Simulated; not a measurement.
Cell of wurtzite GaN (0 0 1) on wurtzite AlN (0 0 1) (film strained to the substrate, faces as cut), relaxed at this level with a, b, gamma of the cell held:

```
CELL_PARAMETERS angstrom
      3.13026     0.00009     0.00666
      1.56514     2.71102     0.07287
      1.50078     1.91704    31.09164
ATOMIC_POSITIONS crystal
  Al 0.12669 0.48645 0.05132
  Al 0.45994 0.73877 0.13239
  N  0.12668 0.42502 0.11273
  N  0.45995 0.83937 0.03183
  Al 0.12657 0.32440 0.21342
  Al 0.45985 0.57676 0.29445
  N  0.12659 0.26300 0.27480
  N  0.45985 0.67748 0.19377
  Al 0.12657 0.16234 0.37549
  Al 0.45997 0.41479 0.45638
  N  0.12666 0.10088 0.43688
  N  0.45983 0.51543 0.35583
  Ga 0.79324 0.66448 0.54013
  Ga 0.46003 0.24560 0.62558
  N  0.79328 0.60099 0.60364
  N  0.45995 0.35343 0.51776
  Ga 0.79338 0.49344 0.71111
  Ga 0.46008 0.07457 0.79663
  N  0.79336 0.42996 0.77467
  N  0.46012 0.18198 0.68915
  Ga 0.79329 0.32246 0.88216
  Ga 0.45990 0.90350 0.96779
  N  0.79320 0.25899 0.94572
  N  0.46006 0.01099 0.86020
```

Level of theory: PBE (plane waves to 420 eV, PAW). Spin–orbit coupling is left out; the runs are not spin-polarised. Its k-point mesh 8×8×1, Fermi–Dirac width 0.05 eV.

**Question.** Give the plane-averaged electrostatic potential energy of an electron along the normal (the smooth PAW potential), about its mean over the cell.

**Answer.** (z (Å), V (eV)): (0.000, 5.46); (0.287, 5.75); (0.718, -1.63); (1.006, -6.28); (1.437, -3.43); (1.724, -0.69); (2.011, 0.17); (2.442, 4.09); (2.729, 5.71); (3.160, -0.02); (3.448, -5.55); (3.879, -4.26); (4.166, -0.96); (4.453, 0.03); (4.884, 3.43); (5.171, 5.74); (5.602, 1.66); (5.890, -4.34); (6.177, -6.25); (6.608, -1.44); (6.895, -0.01); (7.326, 2.75); (7.614, 5.54); (8.045, 3.20); (8.332, -2.84); (8.619, -6.23); (9.050, -2.10); (9.337, -0.03); (9.768, 2.13); (10.056, 5.16); (10.343, 5.94); (10.774, -1.15); (11.061, -5.80); (11.492, -2.88); (11.780, -0.13); (12.210, 1.62); (12.498, 4.62); (12.785, 6.27); (13.216, 0.56); (13.503, -5.00); (13.934, -3.70); (14.222, -0.39); (14.509, 0.62); (14.940, 4.08); (15.227, 6.48); (15.658, 2.69); (15.945, -3.21); (16.376, -5.73); (16.664, -3.04); (16.951, -1.50); (17.382, 1.81); (17.669, 5.35); (18.100, 5.96); (18.388, 1.15); (18.675, -4.61); (19.106, -5.39); (19.393, -2.66); (19.824, -0.36); (20.111, 2.67); (20.542, 6.59); (20.830, 4.93); (21.117, -0.57); (21.548, -6.52); (21.835, -4.74); (22.266, -1.69); (22.553, 0.18); (22.841, 3.56); (23.272, 6.53); (23.559, 3.61); (23.990, -4.92); (24.277, -6.49); (24.708, -2.79); (24.996, -1.43); (25.283, 0.84); (25.714, 5.78); (26.001, 6.16); (26.432, -0.93); (26.719, -5.97); (27.007, -6.17); (27.438, -2.45); (27.725, -1.08); (28.156, 3.47); (28.443, 6.11); (28.874, 3.29); (29.162, -2.61); (29.449, -6.62); (29.880, -4.19); (30.167, -2.26); (30.598, 0.62); (30.885, 4.15)
